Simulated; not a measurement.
# One structure in several materials: (0001) film, 3 layers, bare

Computed with PBE (plane waves to 420 eV, PAW).

Model cells with vacuum, each cut from its own PBE crystal and relaxed in the symmetry of the start; in-plane lattice held, smallest surface cell. Spin was allowed only where a name says so.

Scalar-relativistic, no spin-orbit coupling.

```json
[
 {"material": "Y (hcp), spin-polarised, net moment 0.0 μB", "work function (eV)": "…"},
 {"material": "Zn (hcp)", "work function (eV)": "4.13"},
 {"material": "Mg (hcp)", "work function (eV)": "3.78"},
 {"material": "Zr (hcp), spin-polarised, net moment 0.2 μB", "work function (eV)": "4.22"},
 {"material": "Ru (hcp), spin-polarised, net moment 0.0 μB", "work function (eV)": "4.96"},
 {"material": "Os (hcp), spin-polarised, net moment 0.0 μB", "work function (eV)": "5.19"},
 {"material": "Re (hcp), spin-polarised, net moment 0.0 μB", "work function (eV)": "5.03"},
 {"material": "Be (hcp)", "work function (eV)": "…"},
 {"material": "Sc (hcp), spin-polarised, net moment 0.9 μB", "work function (eV)": "3.73"}
]
```

Q: Complete the blanks.

A: 
- Y (hcp), spin-polarised, net moment 0.0 μB, work function (eV): 3.28
- Be (hcp), work function (eV): 5.25
